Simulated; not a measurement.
**MgSe: stress against strain**

MgSe (rock salt, Fm-3m, 20.888 Å³/atom at rest) under an equal strain ε in the (001) plane with the normal axis free, as in a coherent film. PBE in a plane-wave DFT program (PAW, default set), 420 eV, 10×10×10 Γ-centred mesh, Fermi-Dirac smearing 0.05 eV; ions are relaxed within the symmetry of each cell. Stress is positive for a compressed cell.

Here s stands for strain and y for stress xx.

```csv
strain (%),stress xx (GPa)
-1.50,2.12
-1.00,1.37
-0.50,0.67
0.00,0.01
0.50,-0.62
1.00,-1.19
1.50,-1.73
3.00,?
```

The 7 complete rows are fitted with a straight line, y against s. Means: s 0, y 0.090. About the means, the sum of products is -8.9800 and the sum of squares of s is 7.0000; the slope is their ratio. Least squares gives y = 0.090 - 1.2829·s. Residuals (row less fit): 0.106, -0.003, -0.061, -0.080, -0.069, 0.003, 0.104; standard error 0.086 (degrees of freedom: 5). The slope gives the biaxial elastic modulus of this plane = 128 ± 3 GPa.

### Question
Predict the withheld y at s = 3.00 from the fit, and compare with the calculation.

### Answer
y = 0.090 - 1.2829 × 3.0 = -3.759 GPa. The calculation gives -3.15 GPa, 0.609 GPa above the prediction (11.6 % of the range of y in the table). The row lies outside the fitted rows, so this is an extrapolation. From the scatter of the fitted rows alone, a prediction at this place has a standard error of 0.134 GPa, so the miss is 4.5 times that.

One order more, fitted to all 13 runs of the series, follows each within 0.03, so the miss is the next term of a smooth law. Rows are the converged runs of the series near zero and its far end; series whose fitted rows scatter by over a few per cent of the range, as at a crossing or softening among them, aren't shown in this form. Most that stay on the fit to the last digits aren't either.
